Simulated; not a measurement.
The starting structures come from a database of crystals and need not be the phases stable at ambient conditions.

**Evanescent states of Ba₃In₂Cl₂O₅ (I4/mmm, 12 atoms a cell, 19.7 Å³ an atom, -3 GPa at this level) along the normal of (101)**

These are r2SCAN (plane waves, PAW) values and carry that method's errors.

The gap is the functional's own, uncorrected, and κ follows it; spin-orbit coupling is left out. Mid-gap means the computed energy nearest the middle.

Energies count from the valence-band top; κ is the least over a 8×4 mesh across the current.

```json
[
 {"E (eV)": "0.06", "κ (1/Å)": "0.089", "where": "off Γ"},
 {"E (eV)": "0.17", "κ (1/Å)": "0.153", "where": "off Γ"},
 {"E (eV)": "0.28", "κ (1/Å)": "0.197", "where": "off Γ"},
 {"E (eV)": "0.39", "κ (1/Å)": "0.232", "where": "off Γ"},
 {"E (eV)": "0.49", "κ (1/Å)": "…", "where": "Γ"},
 {"E (eV)": "0.60", "κ (1/Å)": "…", "where": "Γ"},
 {"E (eV)": "0.71", "κ (1/Å)": "…", "where": "Γ"},
 {"E (eV)": "0.82", "κ (1/Å)": "…", "where": "Γ"},
 {"E (eV)": "0.94", "κ (1/Å)": "…", "where": "Γ"},
 {"E (eV)": "1.04", "κ (1/Å)": "…", "where": "Γ"},
 {"E (eV)": "1.16", "κ (1/Å)": "…", "where": "Γ"},
 {"E (eV)": "1.26", "κ (1/Å)": "…", "where": "Γ"},
 {"E (eV)": "1.38", "κ (1/Å)": "…", "where": "Γ"},
 {"E (eV)": "1.49", "κ (1/Å)": "…", "where": "Γ"},
 {"E (eV)": "1.59", "κ (1/Å)": "0.145", "where": "Γ"},
 {"E (eV)": "1.71", "κ (1/Å)": "0.123", "where": "Γ"},
 {"E (eV)": "1.81", "κ (1/Å)": "0.093", "where": "Γ"},
 {"E (eV)": "1.93", "κ (1/Å)": "0.042", "where": "Γ"}
]
```

Problem. What belongs in the gaps?

Solution. 
- 0.49, κ (1/Å): 0.236
- 0.60, κ (1/Å): 0.234
- 0.71, κ (1/Å): 0.230
- 0.82, κ (1/Å): 0.226
- 0.94, κ (1/Å): 0.219
- 1.04, κ (1/Å): 0.212
- 1.16, κ (1/Å): 0.203
- 1.26, κ (1/Å): 0.192
- 1.38, κ (1/Å): 0.179
- 1.49, κ (1/Å): 0.164
